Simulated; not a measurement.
C, carrier doping

The reference is C in the diamond structure (space group Fd-3m, No. 227; a = 3.5603 Å).

Carriers are added at fixed cell with a uniform background; the Fermi–Dirac width is that of 300 K.

All numbers come from r2SCAN (PAW, scalar-relativistic without spin-orbit coupling).

Candidates:
(a) electrons 7.0×10^21 cm⁻³
(b) holes 7.0×10^21 cm⁻³
(c) holes 7.0×10^20 cm⁻³

Notes on the quantities. Fermi level from band edge: Fermi level relative to the doped band's edge (positive inside the band; to 0.05 eV).

Question: Order them by Fermi level from band edge, highest first.

Answer: (b) holes 7.0×10^21 cm⁻³ (+0.95 eV), (a) electrons 7.0×10^21 cm⁻³ (+0.75 eV), (c) holes 7.0×10^20 cm⁻³ (+0.20 eV)

Carriers are added with a uniform compensating background; total energy and stress of such cells depend on the potential's zero and are not compared; many-body gap narrowing is missing at this level. Whether these cells are dynamically stable was not tested.
